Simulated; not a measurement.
Consider this model of molten Si20B10N30. The frame is taken from the liquid, at a set temperature of 3300 K (mean kinetic temperature of the stretch 3190 K), run with the CHGNet potential and a short-range wall. N atoms were pushed apart under 1.9 Å during the dynamics, to hinder bonds among them. The volume is set by the preparation, not predicted. It is a model cell: composition and starting density were chosen by hand, and all elements were melted together. Formal charges leave 20 electrons over. Levels lie close to the Fermi energy in this frame, and no moments were tried. The stretch lasted under a few ps.

```yaml
crystal:
  lattice:
    - [9.10240, 0.00000, 0.00000]
    - [0.00000, 9.10240, 0.00000]
    - [0.00000, 0.00000, 9.10240]
  atoms:
    - { symbol: Si, position: [0.96256, 0.91642, 0.73020] }
    - { symbol: Si, position: [0.57580, 0.80249, 0.57143] }
    - { symbol: Si, position: [0.79859, 0.31682, 0.31098] }
    - { symbol: Si, position: [0.26885, 0.62336, 0.58174] }
    - { symbol: Si, position: [0.96215, 0.49506, 0.04012] }
    - { symbol: Si, position: [0.21034, 0.40455, 0.09145] }
    - { symbol: Si, position: [0.36127, 0.08162, 0.96646] }
    - { symbol: Si, position: [0.08627, 0.36820, 0.37337] }
    - { symbol: Si, position: [0.26532, 0.73275, 0.02807] }
    - { symbol: Si, position: [0.51687, 0.82192, 0.89590] }
    - { symbol: Si, position: [0.91783, 0.70486, 0.36559] }
    - { symbol: Si, position: [0.59336, 0.35049, 0.09896] }
    - { symbol: Si, position: [0.82549, 0.57996, 0.64048] }
    - { symbol: Si, position: [0.70218, 0.61629, 0.18901] }
    - { symbol: Si, position: [0.48484, 0.07857, 0.73775] }
    - { symbol: Si, position: [0.79630, 0.71686, 0.93924] }
    - { symbol: Si, position: [0.52185, 0.17084, 0.43296] }
    - { symbol: Si, position: [0.00559, 0.02430, 0.28591] }
    - { symbol: Si, position: [0.19060, 0.12631, 0.60058] }
    - { symbol: Si, position: [0.96195, 0.98381, 0.05448] }
    - { symbol: B, position: [0.63290, 0.06029, 0.07082] }
    - { symbol: B, position: [0.39591, 0.43675, 0.33319] }
    - { symbol: B, position: [0.62194, 0.38172, 0.73974] }
    - { symbol: B, position: [0.23034, 0.40698, 0.61229] }
    - { symbol: B, position: [0.78925, 0.12927, 0.80474] }
    - { symbol: B, position: [0.16345, 0.84298, 0.27125] }
    - { symbol: B, position: [0.03524, 0.86214, 0.46698] }
    - { symbol: B, position: [0.71968, 0.04608, 0.38689] }
    - { symbol: B, position: [0.47566, 0.46199, 0.64139] }
    - { symbol: B, position: [0.77145, 0.24266, 0.96518] }
    - { symbol: N, position: [0.63160, 0.72739, 0.01940] }
    - { symbol: N, position: [0.80273, 0.10224, 0.00998] }
    - { symbol: N, position: [0.77159, 0.18863, 0.47636] }
    - { symbol: N, position: [0.78541, 0.35083, 0.08279] }
    - { symbol: N, position: [0.27790, 0.46135, 0.25120] }
    - { symbol: N, position: [0.60451, 0.83480, 0.73114] }
    - { symbol: N, position: [0.69896, 0.25922, 0.82522] }
    - { symbol: N, position: [0.88221, 0.62832, 0.15996] }
    - { symbol: N, position: [0.52510, 0.98411, 0.98450] }
    - { symbol: N, position: [0.61535, 0.13758, 0.22119] }
    - { symbol: N, position: [0.93644, 0.83277, 0.89808] }
    - { symbol: N, position: [0.33604, 0.78553, 0.87257] }
    - { symbol: N, position: [0.64450, 0.53404, 0.62841] }
    - { symbol: N, position: [0.86976, 0.55013, 0.88679] }
    - { symbol: N, position: [0.15188, 0.56531, 0.01414] }
    - { symbol: N, position: [0.50326, 0.30841, 0.66941] }
    - { symbol: N, position: [0.11873, 0.72951, 0.35598] }
    - { symbol: N, position: [0.84101, 0.95925, 0.29585] }
    - { symbol: N, position: [0.31544, 0.05347, 0.72607] }
    - { symbol: N, position: [0.00488, 0.78166, 0.59353] }
    - { symbol: N, position: [0.89839, 0.51520, 0.37894] }
    - { symbol: N, position: [0.18380, 0.51006, 0.71390] }
    - { symbol: N, position: [0.24505, 0.88428, 0.13907] }
    - { symbol: N, position: [0.54800, 0.40239, 0.34811] }
    - { symbol: N, position: [0.60331, 0.97126, 0.46606] }
    - { symbol: N, position: [0.11566, 0.01294, 0.45458] }
    - { symbol: N, position: [0.37837, 0.50435, 0.50723] }
    - { symbol: N, position: [0.21410, 0.30101, 0.47502] }
    - { symbol: N, position: [0.01522, 0.33105, 0.20012] }
    - { symbol: N, position: [0.89788, 0.07652, 0.69891] }
```

Computed with PBE, scalar-relativistic without spin-orbit coupling (plane waves to 420 eV, PAW). Sampling: the zone centre alone; Fermi-Dirac width 0.1 eV; no spin polarisation. One k-point is coarse where levels lie close to the Fermi energy, as here: forces can move by some tenths of an eV/Å on a denser mesh.

Problem. What static pressure (without the ions' kinetic part) does the frame have on this sampling and cutoff?

Solution. 1.84 GPa

Problem. Give the DFT forces beside those of the CHGNet potential, and the mean absolute difference of the components.

Solution. 
```tsv
atom	Fx	Fy	Fz	Fx CHGNet	Fy CHGNet	Fz CHGNet
Si1	0.43	-3.91	-0.12	0.70	-2.98	0.20
Si2	-1.33	-0.05	-8.47	-0.61	0.87	-6.58
Si3	-0.33	0.46	0.69	0.78	0.92	1.40
Si4	-1.50	5.32	1.71	-2.00	2.83	1.52
Si5	-1.00	1.67	1.23	0.11	0.07	0.89
Si6	0.57	-1.11	-0.52	-0.86	-0.35	0.06
Si7	-2.55	0.65	1.69	-1.58	-0.37	-0.60
Si8	-2.82	3.81	-3.88	-2.58	3.07	-4.02
Si9	-2.75	-0.75	-0.07	-1.59	-1.55	-0.38
Si10	0.18	-2.74	-0.17	-0.16	-1.81	-0.61
Si11	-0.87	-2.17	-3.22	0.17	-1.07	-1.68
Si12	-2.88	0.42	2.51	-0.56	-0.26	3.72
Si13	0.54	-0.84	0.81	0.25	-0.76	1.01
Si14	-3.52	1.24	0.04	-1.68	0.61	-0.56
Si15	5.93	2.50	-2.42	3.66	1.74	-1.16
Si16	2.33	-2.31	0.53	1.44	-1.74	-0.02
Si17	1.17	0.72	-1.11	3.77	0.69	-1.54
Si18	3.29	2.04	1.64	2.09	1.60	0.92
Si19	-0.30	-0.55	-1.64	-0.64	-0.16	-1.35
Si20	-0.75	0.09	-3.16	-1.18	-0.45	-1.88
B21	0.83	1.31	3.01	1.64	1.35	2.95
B22	3.38	1.15	3.84	3.02	0.63	2.92
B23	1.90	-2.36	-0.70	1.26	-1.82	-0.45
B24	0.39	-0.15	-2.35	-0.03	-0.75	-1.32
B25	1.63	-0.57	-2.45	1.45	-0.55	-2.04
B26	1.90	1.92	-4.20	2.18	0.65	-3.01
B27	3.85	0.18	1.23	2.72	0.77	-0.25
B28	2.31	-0.74	-0.20	2.28	0.39	0.03
B29	1.25	-0.20	-4.72	0.85	0.51	-3.89
B30	-0.38	3.72	1.87	0.37	3.46	1.30
N31	0.39	-0.63	0.34	0.40	-0.48	0.35
N32	-1.05	-4.99	-2.01	-0.61	-4.52	-1.28
N33	-1.46	0.79	-4.21	-2.39	0.87	-5.00
N34	0.58	1.61	0.53	-0.94	0.68	0.31
N35	-1.73	-0.03	0.23	-1.45	-0.19	0.00
N36	1.24	1.87	7.66	0.77	1.30	6.46
N37	2.27	1.14	0.51	1.78	0.31	-0.18
N38	1.58	2.40	-2.19	0.70	1.84	-0.69
N39	0.89	2.54	1.34	0.48	1.97	0.66
N40	-0.06	-0.62	-1.94	-0.84	0.16	-1.93
N41	0.20	2.55	1.53	0.03	2.21	1.09
N42	1.30	-0.63	-0.42	1.08	-0.21	-0.03
N43	-1.99	-2.55	3.19	-0.96	-2.01	2.26
N44	-1.63	-0.20	-2.84	-1.22	0.47	-2.10
N45	0.25	0.46	0.47	-0.19	0.59	0.67
N46	-0.94	0.80	0.66	-0.98	0.01	0.32
N47	-2.14	0.05	2.19	-1.63	1.09	1.32
N48	-2.93	-0.53	0.88	-2.30	-0.93	0.66
N49	-6.02	-0.29	-1.39	-3.83	0.60	-0.08
N50	-0.71	2.42	2.72	-1.69	0.56	2.10
N51	1.06	-4.63	3.44	0.04	-3.53	2.68
N52	-0.04	-1.17	-1.32	0.27	-1.01	-1.83
N53	-0.69	-2.15	2.17	-1.06	-0.64	1.56
N54	1.60	-2.23	-2.59	0.17	-2.71	-2.88
N55	-0.42	-0.44	0.61	-1.42	-0.16	0.47
N56	-1.16	-0.70	-0.17	-0.62	-0.89	0.26
N57	1.26	-2.60	0.52	1.80	-0.81	1.14
N58	0.29	-2.94	6.57	0.35	-2.72	6.41
N59	1.30	-0.57	0.15	1.10	0.04	-0.84
N60	-2.14	2.55	1.99	-2.13	2.57	2.56
```
(forces in eV/Å)
Mean absolute difference 0.689 eV/Å against an r.m.s. DFT component of 2.23 eV/Å.
